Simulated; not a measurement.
**Response to strain in LiH**

Start from LiH in the rock salt structure (space group Fm-3m, No. 225; a = 4.004 Å). Axes: x, y, z lie along the cube axes.

Strains are applied to the cell and any free atomic positions relax; under biaxial strain the out-of-plane vector relaxes too; under stress the whole cell relaxes.

The values are results of r2SCAN (PAW, no spin-orbit coupling), earlier PAW set, not measurements.

Notes on the quantities. energy relative to the base: free energy F; pressure: mean of the normal stresses, compression positive.

| case | energy relative to the base | band gap | pressure | gap character |
|---|---|---|---|---|
| base | 0 meV/atom | 3.63 eV | 0.00 GPa | direct at X |
| biaxial strain +1.80 %, plane normal [001], relaxed out of plane | +1.4 meV/atom | 3.42 eV | -1.01 GPa | indirect, M → X |
| biaxial strain +1.90 %, plane normal [001], relaxed out of plane | +1.6 meV/atom | 3.41 eV | -1.06 GPa | indirect, M → X |
| isotropic strain +1.76 % | +2.4 meV/atom | 3.66 eV | -1.74 GPa | direct at X |
| isotropic strain +3.85 % | +11 meV/atom | 3.69 eV | -3.39 GPa | direct at X |
| uniaxial strain ε_yy = −2.18 % | +1.1 meV/atom | 3.40 eV | 0.86 GPa | indirect, M → X |
| uniaxial strain ε_yy = −0.84 % | +0.2 meV/atom | 3.54 eV | 0.31 GPa | indirect, M → X |
| uniaxial stress, 5 GPa compression along x | [?] | [?] | – | indirect, M → X |

Question: Some entries are withheld; estimate them.

Answer: 
- uniaxial stress, 5 GPa compression along x, energy relative to the base: +5.9 meV/atom
- uniaxial stress, 5 GPa compression along x, band gap: 3.03 eV

Stability under load was not tested beyond the relaxation. Labels are those of the standard path for the cell's own space group.
